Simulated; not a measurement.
Electronic density of states of amorphous Ti24Si24O3, density 4.04 g/cm³, on a 2×2×2 Γ-centred mesh with a Gaussian width of 0.1 eV; energies count from the Fermi level. Cell and mesh are small, so fine structure isn't converged. All values below come from PBE, scalar-relativistic without spin-orbit coupling (plane waves to 420 eV, PAW). Sampling: a 2×2×2 Γ-centred mesh; Fermi-Dirac width 0.1 eV; no spin polarisation. The cell is metallic: the density of states stays finite through the Fermi level.

Preparation: random packing, a CHGNet melt and quench, and a DFT relaxation. O atoms were pushed apart under 1.9 Å during the dynamics, to hinder bonds among them. The hot cell started wider than the set density and was brought back towards it in steps. It is the lowest in DFT energy of 2 quenches. It is a model cell: composition and starting density were chosen by hand, and all elements were melted together. No dispersion term was used. Its density started from a set value of 3.93 and ended at 4.04 g/cm³. The quench (nominally 300 K/ps over its main leg) was far faster than any real one, so the model tends to hold more defects than a real film. Values belong to this one cell and scatter from quench to quench. Volume and shape were free in the relaxation. On a 2×2×2 Γ-centred mesh force components of up to 0.18 eV/Å stay, since the relaxation ran on one k-point at (1/4, 1/4, 1/4).

```tsv
E - EF (eV)	states/(eV atom)
-12.00	0.00
-11.90	0.02
-11.80	0.05
-11.70	0.09
-11.60	0.12
-11.50	0.14
-11.40	0.14
-11.30	0.11
-11.20	0.07
-11.10	0.04
-11.00	0.04
-10.90	0.06
-10.80	0.06
-10.70	0.04
-10.60	0.09
-10.50	0.14
-10.40	0.12
-10.30	0.14
-10.20	0.16
-10.10	0.15
-10.00	0.16
-9.90	0.21
-9.80	0.22
-9.70	0.20
-9.60	0.23
-9.50	0.19
-9.40	0.10
-9.30	0.11
-9.20	0.14
-9.10	0.14
-9.00	0.15
-8.90	0.18
-8.80	0.25
-8.70	0.26
-8.60	0.18
-8.50	0.12
-8.40	0.16
-8.30	0.17
-8.20	0.16
-8.10	0.17
-8.00	0.21
-7.90	0.20
-7.80	0.19
-7.70	0.18
-7.60	0.16
-7.50	0.17
-7.40	0.21
-7.30	0.24
-7.20	0.24
-7.10	0.24
-7.00	0.21
-6.90	0.27
-6.80	0.35
-6.70	0.45
-6.60	0.48
-6.50	0.50
-6.40	0.48
-6.30	0.49
-6.20	0.43
-6.10	0.39
-6.00	0.36
-5.90	0.27
-5.80	0.22
-5.70	0.21
-5.60	0.18
-5.50	0.18
-5.40	0.10
-5.30	0.06
-5.20	0.12
-5.10	0.18
-5.00	0.22
-4.90	0.27
-4.80	0.31
-4.70	0.32
-4.60	0.29
-4.50	0.31
-4.40	0.34
-4.30	0.42
-4.20	0.46
-4.10	0.42
-4.00	0.41
-3.90	0.39
-3.80	0.33
-3.70	0.35
-3.60	0.39
-3.50	0.41
-3.40	0.49
-3.30	0.55
-3.20	0.46
-3.10	0.44
-3.00	0.52
-2.90	0.49
-2.80	0.43
-2.70	0.49
-2.60	0.65
-2.50	0.74
-2.40	0.60
-2.30	0.55
-2.20	0.62
-2.10	0.62
-2.00	0.61
-1.90	0.65
-1.80	0.67
-1.70	0.65
-1.60	0.59
-1.50	0.61
-1.40	0.58
-1.30	0.59
-1.20	0.63
-1.10	0.66
-1.00	0.71
-0.90	0.73
-0.80	0.78
-0.70	0.75
-0.60	0.73
-0.50	0.69
-0.40	0.66
-0.30	0.60
-0.20	0.60
-0.10	0.64
0.00	0.65
0.10	0.64
0.20	0.65
0.30	0.70
0.40	0.71
0.50	0.73
0.60	0.75
0.70	0.78
0.80	0.79
0.90	0.84
1.00	0.93
1.10	0.94
1.20	1.01
1.30	1.03
```
